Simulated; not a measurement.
**Smallest direct gap on the k points sampled of MgZnO2 (R-3m, No. 166, 4 atoms in the cell; start mp-1221939) at several levels of theory**

No measured value is used here.

Unless a cell is named, each level is at its own relaxed cell (LDA 9.17, PBEsol 9.52 Å³/atom).

Put these levels in order of the smallest direct gap on the k points sampled that they give for MgZnO2 (R-3m, No. 166, 4 atoms in the cell; start mp-1221939), smallest first: LDA, PBEsol, dielectric-dependent PBEsol hybrid.

PBEsol (2.91 eV), LDA (3.23 eV), dielectric-dependent PBEsol hybrid (5.42 eV)

At these levels the smallest gap is indirect and lower: PBEsol 2.58, LDA 2.88, dielectric-dependent PBEsol hybrid 5.04 eV. Computed values are for a static lattice.  The dielectric-dependent PBEsol hybrid took an exact-exchange fraction of 0.244 (1/ε∞ as computed). Values are at the level's own equilibrium cell; dielectric-dependent PBEsol hybrid at the PBEsol cell. Cutoffs and k meshes differ between the levels. The program's density-functional and Hartree–Fock values are scalar-relativistic unless marked +SOC, with PAW data made under PBE.

A start named mp-… is a Materials Project structure, which need not be a measured phase.
